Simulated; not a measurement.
Terminations of the (100) surface of fcc Al, measured from the surface 'a layer of Ag in place of the third plane'. Atoms come from or go to: Ag: fcc Ag, Al: fcc Al, Au: fcc Au, C: graphite, Cl: ½ Cl2(g), Pt: fcc Pt, Si: silicon, Ta: bcc Ta, V: bcc V, Zn: hcp Zn, Zr: hcp Zr. ΔE is the energy of forming the row's surface from that one (negative: more stable at these reservoirs); the vacuum level's shift is aligned on the shared bottom. No zero-point or thermal terms. These are constructed structures in small cells; real faces may alloy, dewet or reconstruct in larger ones, and not all known structures of the face are among them. Slabs of about 10 Å with all that they carry, Fermi-Dirac smearing of 0.1 eV. Bottom of the slabs: a bare face, its two planes held. Relaxed from the named starts with such symmetry as they have, on meshes of like density; energies extrapolated to zero smearing; no spin-orbit coupling, no U. Spin-polarised runs, if any, are marked in brackets, and their order is one that fits the cell; the others ran without spin. A dash marks a value that is undefined for that row (no clear gap, or no work function of a gapped slab) or was not read reliably on its mesh.

All values below come from PBE (plane waves to 420 eV, PAW).

| surface | atoms added per 1x1 | ΔE per 1x1 (eV) | shift of the vacuum level (eV) | work function (eV) |
|---|---|---|---|---|
| c(2x2) layer of Cl, one a cell, on the site that continues the host's stacking | -1 Ag, +1 Al, +0.5 Cl | -0.73 | 0.94 | 5.28 |
| a layer of Au in place of the third plane | -1 Ag, +1 Au | -0.43 | 0.00 | 4.34 |
| a layer of Ta in place of the second plane | -1 Ag, +1 Ta | -0.15 | -0.02 | 4.43 |
| c(2x2) surface alloy, Au on one Al site of the top plane | -1 Ag, +0.5 Al, +0.5 Au | ? | 0.11 | 4.45 |
| a layer of Zr in place of the second plane | -1 Ag, +1 Zr | -0.44 | -0.02 | 4.40 |
| a layer of V in place of the second plane [spin start, no net moment] | -1 Ag, +1 V | -0.07 | -0.43 | 4.02 |
| a pseudomorphic layer of Ta in the host's stacking | -1 Ag, +1 Al, +1 Ta | ? | 0.82 | 5.12 |
| a pseudomorphic layer of Si in the host's stacking | -1 Ag, +1 Al, +1 Si | ? | 0.34 | 4.64 |
| c(2x2) layer of C, one a cell, on the site that continues the host's stacking | -1 Ag, +1 Al, +0.5 C | ? | -0.52 | 3.82 |
| a pseudomorphic layer of V in the host's stacking [spin, 0.8 μB a cell] | -1 Ag, +1 Al, +1 V | 0.93 | 0.10 | 4.42 |
| a layer of Pt in place of the second plane | -1 Ag, +1 Pt | -1.49 | 0.38 | 4.76 |
| a layer of Zn in place of the second plane | -1 Ag, +1 Zn | 0.06 | 0.06 | 4.44 |

What belongs in the gaps?


- c(2x2) surface alloy, Au on one Al site of the top plane, ΔE per 1x1 (eV): -0.39
- a pseudomorphic layer of Ta in the host's stacking, ΔE per 1x1 (eV): 0.79
- a pseudomorphic layer of Si in the host's stacking, ΔE per 1x1 (eV): 0.32
- c(2x2) layer of C, one a cell, on the site that continues the host's stacking, ΔE per 1x1 (eV): 0.58
